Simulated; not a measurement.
Consider the formation energy of GaP (wurtzite, P6₃mc) from the elements. Reaction: P (black phosphorus) + Ga (Cmce) → GaP (wurtzite). Negative: the products are lower in energy. The value is per atom of the solid.

GaP (wurtzite, P6₃mc), 4 atoms in the cell; this is a cell whose start was taken from, or built on, an entry of a structure database, and that this text hasn't matched to a measured one, k-point mesh 12×12×6 on the run's own vectors.
```yaml
crystal:
  lattice:
    - [3.83775, 0.00000, 0.00000]
    - [-1.91887, 3.32359, 0.00000]
    - [0.00000, 0.00000, 6.33007]
  atoms:
    - { symbol: Ga, position: [0.66667, 0.33333, 0.50015] }
    - { symbol: Ga, position: [0.33333, 0.66667, 0.00015] }
    - { symbol: P, position: [0.66667, 0.33333, 0.87385] }
    - { symbol: P, position: [0.33333, 0.66667, 0.37385] }
```

P (black phosphorus, Cmce), 4 atoms in the cell, k-point mesh 10×8×10 on the run's own vectors. Conventional cell: a = 3.3227 Å, b = 10.1944 Å, c = 4.1607 Å, α = β = γ = 90.00°.

Ga (Cmce), 4 atoms in the cell, k-point mesh 16×16×14 on the run's own vectors. Conventional cell: a = 4.5119 Å, b = 7.6295 Å, c = 4.5072 Å, α = β = γ = 90.00°.

All numbers come from an electronic-structure code, plane waves with PAW, the program's default PAW set, cutoff 420 eV, 500 eV for r2SCAN. The structures are at rest with PBE+D3(BJ); other levels are single points on them. HSE06 runs on coarser k-point meshes, mended by the PBE difference between the two meshes. Some cells are metallic or hold partly filled levels, where a hybrid on a coarse mesh is less sure. Neutral cells; Fermi-Dirac smearing of at most 0.10 eV in the solids, energies taken to zero width. The lattices are those relaxed with PBE+D3(BJ), so at other levels the solids can be strained, which adds to the spread. A dispersion term (D3(BJ), or D4 for r2SCAN) was computed beside these levels and is taken off wherever the name lacks it. The PAW files were made for PBE and serve at the other functionals too. Space groups of crystals are read within 0.01 Å. No zero-point or thermal terms.

Problem. Predict the value from PBE+D3(BJ).

Solution. -0.41 eV/atom, for P (black phosphorus) + Ga (Cmce) → GaP (wurtzite).

Problem. List the value at the remaining levels and say how far they part.

Solution. 
```json
[
 {"Level": "r2SCAN", "value (eV/atom)": "-0.54", "less PBE+D3(BJ)": "-0.13"},
 {"Level": "r2SCAN+D4", "value (eV/atom)": "-0.53", "less PBE+D3(BJ)": "-0.12"},
 {"Level": "HSE06", "value (eV/atom)": "-0.53", "less PBE+D3(BJ)": "-0.12"}
]
```

The levels shown span 0.13 eV/atom, from r2SCAN (-0.54) to PBE+D3(BJ) (-0.41).
